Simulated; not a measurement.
Here is the system:

Host crystal: Ti3AlC, a metal or without a clear band gap (PBE).

End structure of Cl on the 1x1 (100) surface of Ti3AlC (cut with top plane C + 2 Ti), one in a 1x1 cell, started at the site 'hollow Ti-Ti-Ti-Ti over Al at depth 2.2 Å':

```xyz
14
Lattice="4.1790 0.0000 0.0000 0.0000 4.1790 0.0000 0.0000 0.0000 27.5000" Properties=species:S:1:pos:R:3 pbc="T T T"
C      2.0895     2.0895     9.4135
Ti     0.0000     2.0895     9.7306
Ti     2.0895     0.0000     9.7306
Al     0.0000     0.0000    11.6632
Ti     2.0895     2.0895    11.6608
C      2.0895     2.0895    13.7430
Ti     0.0000     2.0895    13.7483
Ti     2.0895     0.0000    13.7483
Al     0.0000     0.0000    15.8619
Ti     2.0895     2.0895    15.8374
C      2.0895     2.0895    17.9068
Ti     0.0000     2.0895    18.0480
Ti     2.0895     0.0000    18.0480
Cl     0.0000     0.0000    19.6946
```

Model: 14-atom slab, 8.7 Å thick at the start under the adsorbate (thin: gaps and levels are the slab's own), 8x8x1 mesh, Fermi-Dirac 0.1 eV, dipole correction, 5 atoms held, the rest relaxed; start symmetry kept, larger cells not searched; no spin, no spin-orbit, no U, no dispersion correction. At the end it is bonded to 4 Ti. In PBE it is, or lies within 0.03 eV of, the lowest of the starts that converged.

A negative adsorption energy means that the adsorbate is more stable on the surface than in its reference.

Predict the work function of the top face from PBE.

3.76 eV

What is the computed change of the work function (PBE)?

-0.50 eV

Predict the adsorption energy against ½ Cl2(g) from PBE.

-2.98 eV
